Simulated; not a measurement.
# YN (model structure, started from the GeS type, Fm-3m, No. 225, 8 atoms in the cell)

Level of theory: PBEsol (plane waves, PAW).

Run with plane-wave cutoff 520 eV, 4×10×10 k mesh (along the axes of the cell as run), Fermi–Dirac smearing 0.01 eV, scalar-relativistic PAW data made under PBE.

Cell (relaxed at this level):

Space group Fm-3m (No. 225); a = 4.8564 Å, b = 4.8564 Å, c = 4.8564 Å, α = 90.00°, β = 90.00°, γ = 90.00°

```
atom  site  symmetry       x       y       z
----  ----  --------  ------  ------  ------
Y       4a      m-3m  0.0000  0.0000  0.0000
N       4b      m-3m  0.5000  0.5000  0.5000
```

```json
{
  "band_gap": "0.08 eV (on the SCF k mesh)",
  "bulk_modulus": "171 GPa"
}
```

Note: the bulk modulus is −V dP/dV from two relaxed cells at ±2 % in volume.

Spin–orbit coupling is not included; it can close the smallest gap of 0.08 eV.

Static lattice: no zero-point or thermal effects.

It cost around 9 core-minutes (rough) of CPU time.

A model structure was made by putting elements into a prototype or built by hand; here it ended with the formula and space group of a phase in our tables.
